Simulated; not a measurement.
Unnamed-code run on InGaCuAgSe₄ (I-4, 8 atoms in the cell): self-consistent single point.

Computed with LDA (PW92)+U, PAW files made with PBE (plane waves; the unnamed code).

```
CELL_PARAMETERS angstrom
     -2.91863     2.91863     5.66664
      2.91863    -2.91863     5.66664
      2.91863     2.91863    -5.66664
ATOMIC_POSITIONS crystal
  In 0.50000 0.50000 0.00000
  Ga 0.75000 0.25000 0.50000
  Cu 0.00000 0.00000 0.00000
  Ag 0.25000 0.75000 0.50000
  Se 0.65441 0.62618 0.52969
  Se 0.37382 0.90351 0.02823
  Se 0.09649 0.12472 0.47031
  Se 0.87528 0.34559 0.97177
```

Reference input (self-consistent single point, DFT, LDA (PW92), plane waves, PAW files made with PBE): kpoints.mp_grid.grid = 5 5 5; hamiltonian.xc = lda; hamiltonian.pseudopotentials = {kind: paw} (the program's default PAW files); scf.occupations.method = methfessel_paxton; scf.occupations.width = 0.1 eV. This run's input differs from it in these lines:

Unnamed-code input:
```diff
@@ -19,2 +19,6 @@
   pseudopotentials: { paw: { folder: ./paw }, kind: paw }
+  hubbard:
+    sites:
+      - { species: Cu, l: d, u_eff: 3.0 }
+    projectors: ortho-atomic
 scf:
```

Output (repeated stretches shortened):

```
SCF iter   1: F=—  HF=-44715.177952 eV  |F-HF|=—  |Δ(HF+E_count)|=         —  Δρ=4.28e-2  dr2=3.06e0  ethr=2.37e-3  ⟨swp⟩=1.3  Hψ=7371  notcnv=0
all-band conjugate gradients solve this SCF's bands
preconditioner: auto → Resta (q_TF=auto, 2.548 Å⁻¹)
SCF iter   2: F=—  HF=-44714.371557 eV  |F-HF|=—  |Δ(HF+E_count)|=   8.06e-1  S|Δr|=    0.00e0  Δρ=2.59e-2  dr2=7.56e-1  ethr=2.37e-3  ⟨swp⟩=3.5  Hψ=2400  notcnv=0  defer=2
   [... lines left out ...]
SCF iter  11: F=—  HF=-44714.099061 eV  |F-HF|=—  |Δ(HF+E_count)|=   6.64e-8  S|Δr|=    0.00e0  Δρ=1.46e-5  dr2=2.64e-7  ethr=6.07e-10  ⟨swp⟩=2.0  Hψ=2654  notcnv=0  defer=148
SCF iter  12: F=-44714.099060 eV  HF=-44714.099061 eV  |F-HF|=4.30e-8  |Δ(HF+E_count)|=   3.33e-8  S|Δr|=    0.00e0  Δρ=4.22e-6  dr2=2.58e-8  ethr=7.81e-11  ⟨swp⟩=9.4  Hψ=7836  notcnv=0
the last iteration of the SCF fills more bands at one k-point than at another …
SCF 1 converged in 12 iterations: F = -44714.099060 eV  dr2 = 2.58e-8
Stability not checked (fill_not_monotonic)
Free energy (F): -44714.099060 eV
Internal energy: -44714.099550 eV  (E = F + TS)
E sigma→0 (E₀):  -44714.099183 eV
Entropy (-TS):   0.000489 eV (0.061 meV/atom)
Fermi energy:    7.762812 eV
--- Forces (eV/Å), atoms counted from 1 ---
  atom   1  In     0.00000000     0.00000000     0.00000000
  atom   2  Ga     0.00000000     0.00000000     0.00000000
  atom   3  Cu    -0.00000000    -0.00000000     0.00000000
  atom   4  Ag    -0.00000000    -0.00000000     0.00000000
   [... lines left out ...]
--- Stress (GPa, compression-positive) ---
       -1.899441      -0.000000      -0.000000
        0.000000      -1.899441      -0.000000
       -0.000000      -0.000000      -1.814495
  P = ⅓ Tr σ = -1.8711 GPa (-18.711 kbar)
  The stress holds the Pulay correction. Without it, at fixed plane waves, as pw.x and ABINIT print it: P = -1.9009 GPa
Occupation matrices written to occupation_matrices
```

The run converged in 12 iterations. Against the reference run the pressure hardly changes (-1.91 to -1.87 GPa) and the largest force goes from 0.230 to 0.151 eV/Å.

The starting cell comes from a database of computed structures (which also holds hypothetical and non-ambient phases and stackings), without a prior relaxation at this level. Its lattice was rescaled by a random factor within 2.5 % of one. Spin polarisation is off. The U value is a test value, and it acts on the nominally full d shell of Cu(I). The unnamed code's pressure includes its estimate of the finite-basis (Pulay) stress. The run gives no clean gap (levels at the Fermi energy touch, overlap or are partly filled at this smearing), which alone does not show that the compound is a metal.

Cost on one core of a shared machine: roughly 30 s.
